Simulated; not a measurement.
**One system, several functionals: GaN (wurtzite), pyramidal I {10-11} plane, cut in the gap of 0.52 Å between Ga and N layers, slip along 1/3<11-20>**

Plane waves (420 eV; r2SCAN 500 eV), PAW. Every level runs on PBE's geometry and lattice, references too; where a level's own lattice differs, its energies carry a bias. One fault in a tilted cell, atoms relaxed along the normal alone, height held. The relaxation kept the symmetry of its start, so a lower minimum of less symmetry isn't excluded. Γ-centred 8×5×2 mesh, Fermi-Dirac smearing of 0.05 eV. No spin-orbit coupling.

```tsv
level	highest fault energy of the shifts 1/6, 1/3, 1/2 and 2/3 (J/m²)	pressure of the bulk reference at PBE's lattice (GPa)	cost of a single point against PBEsol's (rough)
LDA	5.18	-11.0	1.0
PBEsol	5.16	-5.9	1
PBE	5.21	0.0	like PBEsol
r2SCAN	5.52	-6.1	2
```
